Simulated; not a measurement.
Take SnS in the GeS type structure (space group Pnma, No. 62; a = 10.912 Å, b = 3.953 Å, c = 4.112 Å) as the base.

All numbers come from PBEsol-D3(BJ) (PAW; 420 eV plane waves; without spin-orbit coupling).

Before the change:

* **Smallest direct gap**: 0.79 eV
* **Band gap**: 0.30 eV

It is then changed as follows: a free-standing slab of 1 layer (4 atoms, 4 a layer) is cut normal to the stacking axis, with 15 Å of vacuum and the in-plane cell relaxed.

**Question.** What does the calculation give for the smallest direct gap, gap character, thickness between the outermost nuclei, excess energy per area of both faces and band gap after the change?

**Answer.** The smallest direct gap grows by 0.539 eV, from 0.79 eV to 1.32 eV; the gap character is indirect, k = (0, 3/8, 0) in the run's primitive reciprocal basis → Γ; the thickness between the outermost nuclei amounts to 2.91 Å; the excess energy per area of both faces (slab less bulk energy over the cell's area: twice a surface energy) comes out as 0.94 J/m²; the band gap rises by 0.92 eV, from 0.30 eV to 1.22 eV.

Slab and bulk use the same 8 × 8 k-mesh in the plane of the layers. Stability against distortions was not tested. k-point labels follow each cell's own Brillouin zone.
